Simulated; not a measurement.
Consider a 16-atom cell of (V,Ta)N started in the rock salt structure, site fractions V 0.500, Ta 0.500, short-range order -0.33 in the first shell of the mixed sites (0 is random, a negative value favours unlike neighbours), an ordered arrangement, started without symmetry (P1) and in space group Cmmm at the end. Its start:

```xyz
16
Lattice="0.0001 4.3048 4.3009 4.2771 -0.0150 4.3160 4.2771 4.3197 -0.0149" Properties=species:S:1:pos:R:3 pbc="T T T"
V     -0.0769    -0.1729    -0.1544
Ta     2.2156     2.2142    -0.0425
Ta     2.2159    -0.0615     2.1929
V      4.2009     2.3249     2.3053
V     -0.0762     2.3250     2.3053
Ta     2.2159     4.2583     2.1780
Ta     2.2157     2.1993     4.2734
V      4.2002     4.1319     4.1467
N      2.1066     2.1054     2.1242
N      4.3088     4.3967     2.0702
N      4.3087     2.0601     4.3813
N      6.3831     4.3520     4.3271
N      2.1060     4.3520     4.3270
N      4.3087     6.3799     4.3663
N      4.3089     4.3817     6.3861
N      6.3837     6.4102     6.4252
```

The mixing enthalpy is taken against the end members in the rock salt type (which need not be the stable form of TaN), relaxed in the same cell and mesh, with VN and TaN held in the symmetric form, which may not be a minimum.

The numbers are results of PBE (plane waves to 420 eV, PAW), not measurements. Scalar-relativistic, without spin–orbit coupling; the runs are not spin-polarised. Its k-point mesh 5×5×5, Fermi–Dirac width 0.05 eV.

| end member | weight | volume per atom (Å³) |
|---|---|---|
| VN | 0.500 | 8.72 |
| TaN | 0.500 | 10.77 |

Question: Predict the alloy's volume, bond lengths and mixing enthalpy.

Answer: 
| Quantity | Value |
|---|---|
| volume per atom | 9.93 Å³ |
| N–V bonds | 2.171 Å on average, from 2.095 to 2.286 (24) |
| N–Ta bonds | 2.152 Å on average, from 2.117 to 2.170 (24) |
| mixing enthalpy per site of the mixed sublattice | -132 meV |
| departure of the mean lattice parameter from Vegard's line | +0.7 % |
